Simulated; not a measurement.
Reference: BP (F-43m), PBE with spin-orbit coupling, rigid bands (plane waves, PAW); axes and stresses refer to this cell.

```yaml
crystal:
  lattice:
    - [0.00000, 2.26008, 2.26008]
    - [2.26008, 0.00000, 2.26008]
    - [2.26008, 2.26008, 0.00000]
  atoms:
    - { symbol: B, position: [0.00000, 0.00000, 0.00000] }
    - { symbol: P, position: [0.25000, 0.25000, 0.25000] }
```

- band gap: 1.21 eV
- Seebeck coefficient, n-type 1e19 cm⁻³: -338 μV/K
- hole conductivity mass: 0.43 mₑ

```tsv
Change	band gap	Seebeck coefficient, n-type 1e19 cm⁻³	hole conductivity mass
biaxial stress in (110) of 8 GPa (compression positive)	0.90 eV	-271 μV/K	0.40 mₑ
biaxial stress in (111) of 12 GPa (compression positive)	(withheld)	(withheld)	0.38 mₑ
hydrostatic pressure of 16 GPa (compression positive)	1.09 eV	-346 μV/K	0.44 mₑ
uniaxial stress along [001] of -20 GPa (compression positive)	0.74 eV	-298 μV/K	(withheld)
uniaxial stress along [001] of 4 GPa (compression positive)	0.98 eV	-244 μV/K	0.39 mₑ
uniaxial stress along [111] of -28 GPa (compression positive)	0.85 eV	-353 μV/K	0.40 mₑ
```

Question: Complete the blanks.

Answer: 
- biaxial stress in (111) of 12 GPa (compression positive), band gap: 0.98 eV
- biaxial stress in (111) of 12 GPa (compression positive), Seebeck coefficient, n-type 1e19 cm⁻³: -363 μV/K
- uniaxial stress along [001] of -20 GPa (compression positive), hole conductivity mass: 0.32 mₑ

Masses are for dilute carriers at 300 K, harmonic means over directions unless an axis is named. Seebeck coefficients are for the stated density at 300 K, with one relaxation time for all states and whether or not that doping can be reached. Stresses and pressures are the targets of the relaxation.  The structure type is held under load, also where the real crystal would transform.
